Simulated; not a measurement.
Zinc-blende ZnO (metastable phase) was calculated with LDA (plane waves, PAW).

Run with plane-wave cutoff 520 eV, 12×12×12 k mesh, Fermi–Dirac smearing 0.01 eV, scalar-relativistic PAW data made under PBE.

The direct gap at Γ against volume; x = 100 ln(V/11.313 Å³). One gap is withheld.

```tsv
V (Å³/atom)	x	gap (eV)
10.634	-6.19	0.794
10.860	-4.09	0.763
11.086	-2.03	0.732
11.313	0.00	0.702
11.539	1.98	0.672
11.765	3.92	0.643
11.991	5.82	?
```

Problem. Fit a straight line to the rows shown, give the volume deformation potential and predict the withheld gap.

Solution. Means of the 6 rows: x̄ = -1.068, ȳ = 0.7177 eV. Σ(x − x̄)(y − ȳ) = -1.0701 and Σ(x − x̄)² = 71.604, so the slope is -0.0149 eV per unit of x, and dE_g/d ln V = -1.5 eV. At x = 5.82: 0.7177 + (-0.0149) × (5.82 − (-1.068)) = 0.615 eV. The run gives 0.614 eV, 0.001 eV below the line.

Measured, for comparison: band gap 3.27 eV (temperature not stated, no zero-point or thermal correction, thin film (phase not grown in bulk); the source names no primary; as tabulated in Aras and Kılıç (2014), arXiv:1312.4272). Computed less measured: band gap -2.57 eV.
